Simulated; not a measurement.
Start of a relaxation of a free linear chain of Be atoms:

```yaml
crystal:
  lattice:
    - [11.00000, 0.00000, 0.00000]
    - [0.00000, 11.00000, 0.00000]
    - [0.00000, 0.00000, 4.20000]
  atoms:
    - { symbol: Be, position: [0.50000, 0.50000, 0.00000] }
    - { symbol: Be, position: [0.50000, 0.50000, 0.50000] }
```

The numbers are results of PBE (plane waves to 420 eV, PAW), not measurements. Mesh 1×1×72. No spin polarisation, so a magnetic state wasn't tested. Isolated but for its images some 11 Å away. A hypothetical model. Fermi–Dirac width 0.02 eV. The period is free. By symmetry no force acts on the atoms, so they stay evenly spaced on a straight line; pairing and buckling weren't tested.

Question: What does it relax into, and how much energy is released?

Answer: The free energy falls by 0.020 eV a period.

```yaml
crystal:
  lattice:
    - [11.00000, 0.00000, 0.00000]
    - [0.00000, 11.00000, 0.00000]
    - [0.00000, 0.00000, 4.30768]
  atoms:
    - { symbol: Be, position: [0.50000, 0.50000, 0.00000] }
    - { symbol: Be, position: [0.50000, 0.50000, 0.50000] }
```
